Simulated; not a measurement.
# A computed series for MgI2: response to strain

Consider MgI₂ in the CdI2 type structure (space group P-3m1, No. 164; a = 4.0597 Å, c = 6.5802 Å; layered, stacked along the Cartesian z axis).

Strains are applied to the cell and any free atomic positions relax.

All numbers come from PBEsol-D3(BJ) (PAW; 420 eV plane waves; no SOC).

Notes on the quantities. energy relative to the base: free energy F.

| isotropic strain (%) | energy relative to the base (meV/atom) |
|---|---|
| -2 | 9.2 |
| -1.5 | 5.0 |
| -0.5 | 0.5 |
| 0 | 0.0 |
| 0.5 | 0.5 |
| 1 | 2.0 |
| 1.5 | ? |
| 2 | 7.5 |
| 2.5 | 11.5 |

Question: Fit ΔE = Aε² + Bε³ (ε in %) to the rows shown and predict the withheld row.

Answer: Least squares on the printed values gives A = 2.09 and B = -0.10 meV/atom (largest residual 0.0 meV/atom); this predicts 4.4 meV/atom, and the run gives 4.3 meV/atom, in agreement.

Whether these cells are dynamically stable was not tested.
